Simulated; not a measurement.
# NaBr, thickness series

The parent structure is NaBr in the rock salt structure (space group Fm-3m, No. 225; a = 6.036 Å). Axes: x, y, z lie along the cube axes.

Free-standing slabs (2 atom(s) a layer) normal to the z axis with 15 Å of vacuum; in-plane cell held at bulk.

All numbers come from PBE (PAW, scalar-relativistic without spin-orbit coupling).

Notes on the quantities. excess energy per area of both faces: slab less bulk energy over the cell's area: twice a surface energy.

```csv
variant,band gap,gap character,excess energy per area of both faces,shortest interatomic distance,thickness between the outermost nuclei
base,4.07 eV,–,–,3.018 Å,–
1 layer,4.11 eV,"indirect, M → Γ",–,3.018 Å,–
2 layers,4.29 eV,direct at Γ,0.23 J/m²,2.949 Å,3.17 Å
3 layers,4.20 eV,direct at Γ,0.24 J/m²,2.940 Å,6.14 Å
4 layers,?,direct at Γ,0.24 J/m²,2.943 Å,9.16 Å
5 layers,4.15 eV,direct at Γ,0.24 J/m²,2.943 Å,12.19 Å
6 layers,4.14 eV,direct at Γ,0.24 J/m²,2.941 Å,15.21 Å
7 layers,4.13 eV,direct at Γ,0.24 J/m²,2.942 Å,18.23 Å
```

Problem. Some entries are withheld; estimate them.

Solution. 
- 4 layers, band gap: 4.18 eV

The excess energy carries the mismatch between the slab's and the bulk's meshes. Whether these cells are dynamically stable was not tested. Labels are those of the standard path for the cell's own space group.
